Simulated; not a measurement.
A calculation on CdI2 (P3m1, No. 156, 9 atoms in the cell; start mp-570437; a measured phase of this formula has another space group) returned lattice constant a 4.242 Å, lattice parameter c 20.475 Å, equilibrium volume per atom 35.45 Å³/atom.

### Question
Which level of theory produced these numbers?
(A) LDA
(B) PBE-D3(BJ)
(C) PBE
(D) PBEsol

### Answer
B, PBE-D3(BJ)

The others give: PBEsol 4.221 Å, 20.913 Å, 35.85 Å³/atom; LDA 4.164 Å, 19.971 Å, 33.32 Å³/atom; PBE 4.330 Å, 23.223 Å, 41.89 Å³/atom.

Unless a cell is named, each level is at its own relaxed cell (LDA 33.32, PBE 41.89, PBE-D3(BJ) 35.45, PBEsol 35.85 Å³/atom).

Caveats: the relaxation could not lower the start's symmetry, so the cell can be a saddle point above a distorted one (PBEsol, LDA, PBE, PBE-D3(BJ)). The program's density-functional and Hartree–Fock values are scalar-relativistic unless marked +SOC, with PAW data made under PBE.

A start named mp-… is a Materials Project structure, which need not be a measured phase.
